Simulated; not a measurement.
Data:

```
CELL_PARAMETERS angstrom
     -1.63558     1.63558     1.63558
      1.63558    -1.63558     1.63558
      1.63558     1.63558    -1.63558
ATOMIC_POSITIONS crystal
  Ta 0.00000 0.00000 0.00000
```

No spin polarisation.

A single point on Ta with a change (P = 2.1 GPa), its geometry relaxed with PBEsol.

All numbers come from r2SCAN (PAW; 500 eV plane waves; scalar-relativistic without spin-orbit coupling). Γ-centred 20×20×20 mesh, Fermi–Dirac width 0.05 eV.

### Question
Predict the pressure and band gap.

### Answer
```json
{
  "pressure": "6.7 GPa",
  "band_gap": "zero"
}
```

Some levels are single points on a geometry relaxed with another level. Relaxations can't break the symmetry they start with, and stability was not tested.
